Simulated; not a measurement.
**C on the Se site + 1 H in monolayer 1H WSe2**

Calculation: PBE, PAW (plane waves to 420 eV). Cell and caveats: 48-site cell; 3×3×1 Γ-centred k-points; start: the Se site; H antibonding at the dopant; no spin–orbit coupling; energies good to tenths of an eV.

Neighbours after relaxation, in Å: of the C atom: H 1.09, W 2.13, W 2.13, W 2.15, Se 2.89; of the H atom: C 1.09, W 2.86, W 2.86, W 2.87.

The name describes the start; the neighbours show where the atoms ended.

```csv
charge,moment (μB),largest move off a lattice site (Å)
0†,fractional,0.64
```

† Not settled in this cell, so no level is given: charge 0: fractional moment, a level filled in part.

Starting moments that weren't kept: charge 0 began with 1 μB and ended with 0.5.

No other site or start that was run ended lower by more than 0.1 eV.
